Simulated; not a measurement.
# What pressure 3 GPa does to Mg

The parent structure is Mg in the hcp (Mg type) structure (space group P6_3/mmc, No. 194; a = 3.1862 Å, c = 5.2235 Å).

The change: a hydrostatic pressure of 3 GPa.

Calculations: Kohn–Sham DFT with the PBE functional, run with PAW and 420 eV plane waves, no spin-orbit coupling, earlier PAW set. Γ-centred 17×17×9 mesh, Fermi–Dirac width 0.05 eV.

```csv
quantity,base,changed,shift
volume per atom,22.96 Å³,21.36 Å³,-1.60 Å³
lattice parameter a,3.186 Å,3.112 Å,-0.074 Å
c/a ratio,1.639,1.636,-0.003
shortest interatomic distance,3.186 Å,3.112 Å,-0.074 Å
enthalpy H = E + PV relative to the base's energy,–,+0.41 eV/atom,–
band gap,zero,zero,–
```

Load acts through the strain it causes; cell and atoms are relaxed under it. The c/a ratio is not converged with the k-mesh (on a 12×12×6 mesh the parent relaxes to a = 3.210 Å, c = 5.144 Å), so its small shift here carries no meaning; the fall in volume is far larger than the mesh's effect on it. Stability against distortions was not tested.
